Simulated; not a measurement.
Here is the system:

```
CELL_PARAMETERS angstrom
      0.07131     3.26528     3.26528
      3.26528     0.07131     3.26528
      3.26528     3.26528     0.07131
ATOMIC_POSITIONS crystal
  Te 0.00000 0.00000 0.00000
  Pb 0.50000 0.50000 0.50000
```

These are PBEsol with spin-orbit coupling, rigid bands (plane waves, PAW) values and carry that method's errors. Condition of this run: uniaxial stress along [111] of -1 GPa (compression positive) (the target of the relaxation). Cell: cell and atoms relaxed with PBEsol, then loaded as said.

### Question
Is this a good metal at this level?

### Answer
No. No gap is resolved, and few carriers conduct, as in a semimetal or a zero-gap semiconductor. N(E_F) = 0.021 states/eV a cell at 300 K and the Drude plasma energy along each Cartesian axis is 0.38 eV, far under that of a simple or noble metal.
